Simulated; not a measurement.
# Alloy series in AlAs

Consider AlAs in the zinc blende structure (space group F-43m, No. 216; a = 5.674 Å).

The other end (x = 1) is GaAs in the zinc blende structure (space group F-43m, No. 216): 22.66 Å³/atom, gap 0.42 eV.

Ga replaces a fraction x of Al; each row is one arrangement (x, atoms in the cell, starting space group or random), fully relaxed.

Calculations: PBEsol/PAW, without spin-orbit coupling, earlier PAW set.

Notes on the quantities. gap character: in this cell's own zone, which can be folded; bowing parameter b of this ordering: Eg = [1−x] Eg[0] + x Eg[1] − b x [1−x].

```csv
variant,gap character,shortest interatomic distance,bowing parameter b of this ordering
base,–,2.457 Å,–
"x(Ga) = 0.25, 8 atoms, P-4m2","indirect, Γ → M",2.454 Å,-1.2 eV
"x(Ga) = 0.667, 6 atoms, Imm2",direct at Γ,2.450 Å,-0.7 eV
"x(Ga) = 0.75, 8 atoms, Amm2",direct at Γ,2.450 Å,0.0 eV
```

Each cell is one ordered arrangement of few atoms, which overstates ordering effects compared with a random alloy. Stability against distortions was not tested. Labels are those of the standard path for the cell's own space group.
